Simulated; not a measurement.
Worked example: dielectric-response calculation of KBr (Fm-3m, 2 atoms in the cell).

Level of theory: PBE, PAW files (plane waves).

```
CELL_PARAMETERS angstrom
      0.00000     3.23425     3.23425
      3.23425     0.00000     3.23425
      3.23425     3.23425     0.00000
ATOMIC_POSITIONS crystal
  K  0.00000 0.00000 0.00000
  Br 0.50000 0.50000 0.50000
```

Reference input (self-consistent single point, DFT, PBE, plane waves, PAW files): kpoints.mp_grid.grid = 6 6 6; hamiltonian.xc = pbe; hamiltonian.pseudopotentials = {kind: paw} (the program's default PAW files); scf.occupations.method = fermi_dirac; scf.occupations.width = 0.0015 Ry. This run's input differs from it in these lines:

```diff
@@ -18,8 +18,4 @@
   occupations:
-    method: fermi_dirac
-    width: 0.0015 Ry
-output:
-  forces: true
-  eigenvalues: true
-  stress: true
+    method: fixed
+dielectric: {}
```

The program printed (abridged):

```
SCF iter   1: F=—  HF=-4325.139671 eV  |F-HF|=—  |Δ(HF+E_count)|=         —  Δρ=3.68e-2  dr2=1.50e0  ethr=3.10e-3  ⟨swp⟩=4.9  Hψ=1977  notcnv=0  defer=46
all-band conjugate gradients solve this SCF's bands
preconditioner: auto → none
SCF iter   2: F=—  HF=-4324.478373 eV  |F-HF|=—  |Δ(HF+E_count)|=   6.61e-1  Δρ=8.49e-3  dr2=6.85e-2  ethr=3.10e-3  ⟨swp⟩=3.0  Hψ=1005  notcnv=0  defer=54
SCF iter   3: F=—  HF=-4324.472729 eV  |F-HF|=—  |Δ(HF+E_count)|=   5.64e-3  Δρ=3.93e-3  dr2=9.65e-3  ethr=4.28e-4  ⟨swp⟩=2.6  Hψ=588  notcnv=0  defer=58
   [... lines left out ...]
SCF iter   5: F=—  HF=-4324.477582 eV  |F-HF|=—  |Δ(HF+E_count)|=   5.83e-4  Δρ=3.69e-4  dr2=1.61e-4  ethr=1.89e-5  ⟨swp⟩=2.7  Hψ=610  notcnv=0  defer=58
SCF iter   6: F=—  HF=-4324.477666 eV  |F-HF|=—  |Δ(HF+E_count)|=   8.44e-5  Δρ=3.82e-5  dr2=1.81e-6  ethr=1.01e-6  ⟨swp⟩=2.0  Hψ=632  notcnv=0  defer=56
SCF iter   7: F=—  HF=-4324.477668 eV  |F-HF|=—  |Δ(HF+E_count)|=   1.64e-6  Δρ=2.97e-6  dr2=8.28e-9  ethr=1.13e-8  ⟨swp⟩=2.0  Hψ=570  notcnv=0  defer=6
SCF iter   8: F=-4324.477668 eV  HF=-4324.477668 eV  |F-HF|=2.27e-11  |Δ(HF+E_count)|=   4.05e-9  Δρ=1.87e-7  dr2=1.43e-11  ethr=1.00e-12  ⟨swp⟩=4.9  Hψ=2005  notcnv=0
SCF 1 converged in 8 iterations: F = -4324.477668 eV  dr2 = 1.43e-11
DFPT response loops at Γ: preconditioner auto → none (the input reference at scf.mixing.eps_inf says where Resta's filter doesn't serve); β = 0.50 …
── the response to a field inside a basis, on 6×6×6 k-points: an SCF that follows is theirs, and a resumed run solves both again ──
Crystal: 2 atoms, lattice volume = 67.663 Å³
Bands: 9, of which v1, the nominal top of the filled ones, is band 8 counted from 1 (7 counted from 0)
k-points: 28 of 216 (irreducible under 12 space group operations)
Initial density: handed on by an earlier stage of this run
Initial wavefunctions: pseudopotential atomic-orbital guess (no wavefunctions were taken with the density)
Eigensolver: Dense (28 Hₖ)
   [... lines left out ...]
Free energy (F): -4324.477668 eV
Fermi energy:    1.503725 eV
   [... lines left out ...]
        -0.00000   -0.00000    1.11349
    site 1:
        -1.11349    0.00000   -0.00000
         0.00000   -1.11349   -0.00000
         0.00000    0.00000   -1.11349
  Z* charge neutrality: 1.598e-3 e pre-enforcement
  solved inside a basis spanned on kpoints, on 6×6×6 k-points, its susceptibility summed on 10×10×10: ε∞ is read to err by 5.6e-3, Z* by 1.1e-2 e (field_mesh …
```

The ground state converged in 8 iterations; a second self-consistent run, inside the basis used for the field response, took 2 more.

Summary of the result:
- Free energy E − TS (on the zero of these files) = -4324.4777 eV
- Top of the valence band (on the code's own zero) = 1.50 eV
- Gap on the k-point mesh = 4.60 eV
- ε∞ at this k-point mesh, which may be far from converged in small-gap cells (xx, yy, zz) = 2.63, 2.63, 2.63
- Born charges at this mesh (mean of the diagonal, e) = K 1.11, Br -1.11

The starting cell comes from a database of computed structures (which also holds hypothetical and non-ambient phases and stackings), without a prior relaxation at this level. Its lattice was rescaled by a random factor within 2.5 % of one.

Keys are those of the program.
